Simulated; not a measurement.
zinc blende ZnS, (001) cell, on its own PBE lattice.

```yaml
crystal:
  lattice:
    - [3.84930, 0.00000, 0.00000]
    - [0.00000, 3.84930, 0.00000]
    - [0.00000, 0.00000, 5.44334]
  atoms:
    - { symbol: Zn, position: [0.00000, 0.00000, 0.00000] }
    - { symbol: S, position: [0.50000, 0.00000, 0.25000] }
    - { symbol: Zn, position: [0.50000, 0.50000, 0.50000] }
    - { symbol: S, position: [0.00000, 0.50000, 0.75000] }
```

Methods: PBE (plane waves to 420 eV, PAW); r2SCAN (plane waves to 500 eV, PAW); PBE with spin-orbit coupling (plane waves to 420 eV, PAW); HSE06 (plane waves to 420 eV, PAW); HSE06 with spin-orbit coupling (plane waves to 420 eV, PAW). Geometries and values that name no level are of the first. Values not marked SOC have no spin–orbit coupling; PBE gaps are too small against experiment. Its k-point mesh 8×8×6, Fermi–Dirac width 0.01 eV. HSE06 ran on meshes of its own (5×5×4, 5×5×3); its edges and gaps are taken over the mesh and over extra points off it, mostly where PBE has its edges.

All levels ran on one geometry.

```tsv
level	mesh	gap (eV)	valence edge over the mean potential (eV)	conduction edge (eV)
PBE	8×8×6	2.01	2.19	4.21
r2SCAN	8×8×6	2.56	1.91	4.48
HSE06	5×5×4	3.23	1.46	4.69
PBE+SOC	8×8×6	1.99	2.21	4.21
HSE06+SOC	5×5×3	3.20	1.49	4.69
```

**Question.** How far does the split-off band lie under the valence top at Γ?

**Answer.** 0.06 eV (PBE+SOC), 0.08 eV (HSE06+SOC).
